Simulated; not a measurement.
Starting geometry of a relaxation of a model of amorphous Si₂₄O₄₉Li₂, as a machine-learned potential (CHGNet) left it. It is a model cell: composition and starting density were chosen by hand, and all elements were melted together.

```yaml
crystal:
  lattice:
    - [10.35852, 0.00000, 0.00000]
    - [0.00000, 10.35852, 0.00000]
    - [0.00000, 0.00000, 10.35852]
  atoms:
    - { symbol: Si, position: [0.17660, 0.13860, 0.01998] }
    - { symbol: Si, position: [0.13427, 0.99261, 0.49564] }
    - { symbol: Si, position: [0.62332, 0.24553, 0.59209] }
    - { symbol: Si, position: [0.55134, 0.00621, 0.25404] }
    - { symbol: Si, position: [0.39900, 0.70282, 0.00446] }
    - { symbol: Si, position: [0.95593, 0.58866, 0.48879] }
    - { symbol: Si, position: [0.42404, 0.00860, 0.51726] }
    - { symbol: Si, position: [0.52002, 0.45353, 0.01908] }
    - { symbol: Si, position: [0.74843, 0.49647, 0.19334] }
    - { symbol: Si, position: [0.57199, 0.72577, 0.26142] }
    - { symbol: Si, position: [0.74817, 0.22846, 0.33469] }
    - { symbol: Si, position: [0.26892, 0.39391, 0.09478] }
    - { symbol: Si, position: [0.51212, 0.21475, 0.83213] }
    - { symbol: Si, position: [0.03107, 0.54188, 0.22502] }
    - { symbol: Si, position: [0.97634, 0.91320, 0.75158] }
    - { symbol: Si, position: [0.99885, 0.07871, 0.25738] }
    - { symbol: Si, position: [0.21631, 0.56978, 0.65081] }
    - { symbol: Si, position: [0.70015, 0.53671, 0.64191] }
    - { symbol: Si, position: [0.42021, 0.98027, 0.97822] }
    - { symbol: Si, position: [0.13640, 0.71573, 0.88885] }
    - { symbol: Si, position: [0.47055, 0.70929, 0.54425] }
    - { symbol: Si, position: [0.24350, 0.32641, 0.81432] }
    - { symbol: Si, position: [0.01573, 0.80442, 0.33015] }
    - { symbol: Si, position: [0.85356, 0.68069, 0.84782] }
    - { symbol: O, position: [0.41510, 0.43487, 0.13826] }
    - { symbol: O, position: [0.46772, 0.57724, 0.93440] }
    - { symbol: O, position: [0.03227, 0.97764, 0.61477] }
    - { symbol: O, position: [0.19995, 0.41539, 0.69180] }
    - { symbol: O, position: [0.66614, 0.47566, 0.06354] }
    - { symbol: O, position: [0.63948, 0.13276, 0.27632] }
    - { symbol: O, position: [0.43587, 0.00167, 0.36059] }
    - { symbol: O, position: [0.89082, 0.78096, 0.72364] }
    - { symbol: O, position: [0.00695, 0.49360, 0.37325] }
    - { symbol: O, position: [0.05763, 0.69806, 0.22224] }
    - { symbol: O, position: [0.15050, 0.20924, 0.87633] }
    - { symbol: O, position: [0.88576, 0.18433, 0.27722] }
    - { symbol: O, position: [0.94534, 0.92914, 0.26265] }
    - { symbol: O, position: [0.38048, 0.26525, 0.76148] }
    - { symbol: O, position: [0.14106, 0.85631, 0.41312] }
    - { symbol: O, position: [0.53287, 0.31259, 0.95017] }
    - { symbol: O, position: [0.27373, 0.03607, 0.55370] }
    - { symbol: O, position: [0.74379, 0.21670, 0.49413] }
    - { symbol: O, position: [0.46025, 0.86617, 0.58014] }
    - { symbol: O, position: [0.89303, 0.01749, 0.83125] }
    - { symbol: O, position: [0.59935, 0.65491, 0.61655] }
    - { symbol: O, position: [0.09496, 0.09882, 0.38211] }
    - { symbol: O, position: [0.76704, 0.55788, 0.78399] }
    - { symbol: O, position: [0.63346, 0.87218, 0.26257] }
    - { symbol: O, position: [0.44106, 0.83383, 0.92835] }
    - { symbol: O, position: [0.48922, 0.01765, 0.11256] }
    - { symbol: O, position: [0.00232, 0.63117, 0.89760] }
    - { symbol: O, position: [0.15689, 0.46844, 0.17089] }
    - { symbol: O, position: [0.49167, 0.06605, 0.86901] }
    - { symbol: O, position: [0.78082, 0.75516, 0.96015] }
    - { symbol: O, position: [0.89873, 0.50418, 0.14888] }
    - { symbol: O, position: [0.69470, 0.62834, 0.25936] }
    - { symbol: O, position: [0.05233, 0.09791, 0.10884] }
    - { symbol: O, position: [0.25752, 0.42178, 0.93929] }
    - { symbol: O, position: [0.09858, 0.86340, 0.84420] }
    - { symbol: O, position: [0.23938, 0.70542, 0.01211] }
    - { symbol: O, position: [0.08075, 0.60364, 0.58139] }
    - { symbol: O, position: [0.82471, 0.52686, 0.54561] }
    - { symbol: O, position: [0.50880, 0.13881, 0.55878] }
    - { symbol: O, position: [0.25480, 0.23886, 0.11412] }
    - { symbol: O, position: [0.34616, 0.61333, 0.57096] }
    - { symbol: O, position: [0.64937, 0.20986, 0.74695] }
    - { symbol: O, position: [0.46486, 0.71148, 0.14744] }
    - { symbol: O, position: [0.23020, 0.65860, 0.77687] }
    - { symbol: O, position: [0.26757, 0.01413, 0.99435] }
    - { symbol: O, position: [0.61255, 0.40404, 0.60799] }
    - { symbol: O, position: [0.72154, 0.37630, 0.29273] }
    - { symbol: O, position: [0.91873, 0.73137, 0.43059] }
    - { symbol: O, position: [0.48917, 0.69901, 0.39020] }
    - { symbol: Li, position: [0.82404, 0.17076, 0.80250] }
    - { symbol: Li, position: [0.82224, 0.92261, 0.97879] }
```

These are PBE, scalar-relativistic without spin-orbit coupling (plane waves to 420 eV, PAW) values and carry that method's errors. Sampling: the zone centre alone; Fermi-Dirac width 0.02 eV; no spin polarisation. The cell may change its volume, not its shape.

Cut-offs for bonds: Si-Si 2.60 Å, Si-O 1.90 Å, Si-Li 2.65 Å, O-O 1.58 Å, O-Li 2.33 Å, Li-Li 2.86 Å. Two cations that share two anions don't count as bonded, nor two that share one unless they lie closer than Si-Si 2.38 Å, Si-Li 2.58 Å, Li-Li 2.78 Å.

Q: What does the relaxation do?

A: The energy falls by 2 meV/atom in 15 steps, and the largest force component goes from 0.76 to 0.028 eV/Å. The run converged. The volume changes by -0.1 %, to 1110.9 Å³ (the energy change holds a step of up to some meV/atom where a fresh plane-wave basis is taken at the new cell). Stress components of up to 1.9 GPa stay. Mean coordination at one set of cut-offs (metal atoms count anions alone where O, N, F or Cl are present): Si 4.00 to 4.00, O 2.04 to 2.04, Li 2.00 to 2.00.

Q: How do the atoms move (Å, apart from the cell's own change and a common shift)?

A: 
```csv
atom,dx,dy,dz
Li75,-0.59,-0.08,-0.52
O53,0.24,0.01,0.15
O69,0.02,0.07,-0.21
O34,0.18,-0.06,0.06
O50,-0.16,-0.06,0.08
O38,-0.01,-0.13,0.13
Li74,0.06,-0.03,-0.15
O36,-0.07,-0.13,-0.08
O64,0.14,-0.03,-0.07
O44,-0.14,-0.07,-0.06
O37,0.13,-0.07,-0.07
O40,0.11,0.09,-0.04
O61,-0.07,-0.06,0.11
O30,-0.11,0.07,-0.04
O35,-0.08,0.10,0.03
O54,-0.07,-0.09,-0.05
O52,0.02,-0.12,0.04
O62,-0.08,0.05,-0.09
Si23,0.11,-0.03,0.00
O47,0.04,-0.09,-0.05
Si14,0.07,-0.04,0.06
O55,0.05,0.06,0.06
O57,0.08,0.05,0.03
O28,0.09,0.00,0.01
O46,-0.08,0.00,0.06
O29,0.06,0.07,0.02
O41,-0.04,0.05,0.06
O45,-0.06,0.00,0.06
O65,-0.07,0.05,-0.03
Si4,-0.07,0.03,0.04
O59,-0.06,-0.02,0.06
Si8,0.06,0.06,0.00
Si13,0.07,0.01,0.05
O32,0.00,-0.08,-0.01
O39,0.07,0.01,0.05
O33,0.05,-0.02,0.06
O58,0.06,0.04,0.01
Si15,-0.05,-0.05,0.02
O31,-0.05,0.01,0.05
Si9,0.04,0.05,0.03
Si7,-0.05,0.03,0.04
O72,0.07,0.00,-0.03
O71,0.07,0.01,-0.02
Si12,0.07,-0.01,0.00
O48,-0.02,0.06,0.03
Si24,-0.01,-0.07,0.00
O25,0.05,0.04,0.00
O43,-0.05,0.03,0.04
O26,0.04,0.04,0.00
O70,-0.04,0.00,-0.05
O27,-0.02,-0.04,0.03
O56,0.01,0.03,0.05
O42,-0.03,-0.02,-0.04
O51,0.00,-0.04,0.04
Si11,-0.02,-0.02,-0.05
Si1,0.03,0.03,-0.03
Si21,-0.04,0.03,0.02
Si2,-0.02,0.00,0.04
O63,-0.03,0.03,0.01
Si10,0.01,0.04,0.03
Si22,0.03,0.01,0.04
O66,0.02,0.02,-0.03
Si18,-0.04,0.00,-0.03
O73,0.01,0.03,0.03
Si16,0.02,-0.04,-0.01
Si5,0.03,0.03,0.00
O67,0.03,0.02,0.01
O49,0.01,0.03,-0.01
Si20,-0.02,-0.01,0.02
Si3,-0.01,0.01,-0.03
Si19,0.01,0.03,-0.01
Si17,-0.01,0.01,0.02
O60,0.02,0.01,0.01
Si6,-0.01,0.00,0.02
O68,0.00,0.01,0.02
```
